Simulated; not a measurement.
MoS2, element substitutions

Take MoS$_{2}$ in the 2H-MoS2 type structure (space group P6_3/mmc, No. 194; layered, stacked along the Cartesian z axis) as the base.

```xyz
6
Lattice="3.1730 0.0000 0.0000 -1.5865 2.7479 0.0000 0.0000 0.0000 12.4366" Properties=species:S:1:pos:R:3 pbc="T T T"
Mo     0.0000     1.8319     3.1091
Mo     1.5865     0.9160     9.3274
S      0.0000     1.8319     7.7717
S      1.5865     0.9160     1.5534
S      1.5865     0.9160     4.6649
S      0.0000     1.8319    10.8832
```

Each row replaces one element on all its sites; cell and atoms are relaxed.

Calculations: r2SCAN+rVV10, PAW, 500 eV (scalar-relativistic without spin-orbit coupling).

```
case     c/a ratio  shortest interatomic distance
-------  ---------  -----------------------------
base         3.920                        2.403 Å
S → Pd       4.804                        2.703 Å
Mo → Re      3.692                     (withheld)
Mo → Pb      2.864                     (withheld)
```

Question: Some entries are withheld; estimate them.

Answer: 
- Mo → Re, shortest interatomic distance: 2.390 Å
- Mo → Pb, shortest interatomic distance: 2.781 Å

The magnetic state is the one reached from the starting moments; the real material's order can differ, and small cells can't hold many antiferromagnetic ones. Stability against distortions was not tested. As relaxed here, MoPd2, ReS2 and PbS2 are hypothetical phases, not in the database extracts checked. Spin-polarised in the final run: ReS2; the other runs are not. MoPd2 and PbS2 changed shape or symmetry markedly on relaxing and may have left the parent's structure type.
